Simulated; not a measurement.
Consider ZrSe$_{2}$ in the CdI2 type structure (space group P-3m1, No. 164; a = 3.662 Å, c = 5.842 Å; layered, stacked along the Cartesian z axis).

All numbers come from PBEsol-D3(BJ), PAW, 420 eV (spin-orbit coupling left out).

Before the change:

| Quantity | Value |
|---|---|
| Shortest interatomic distance | 2.655 Å |
| Band gap | zero |
| Gap character | absent |

The change: every Se is replaced by O; the structure is relaxed again.

Problem. How does this affect the shortest interatomic distance, band gap and gap character?

Solution. The shortest interatomic distance shrinks by 0.5557 Å (2.655 Å → 2.100 Å); the band gap goes from zero to 3.92 eV; the gap character changes from absent to indirect, K–Γ (71 % along) → K.

No phonon test of stability was made. As relaxed here, ZrO2 is a hypothetical phase, not in the database extracts checked. All final runs are without spin polarisation. A zero or small gap of ZrSe2 can be the functional's error rather than a property of the material.
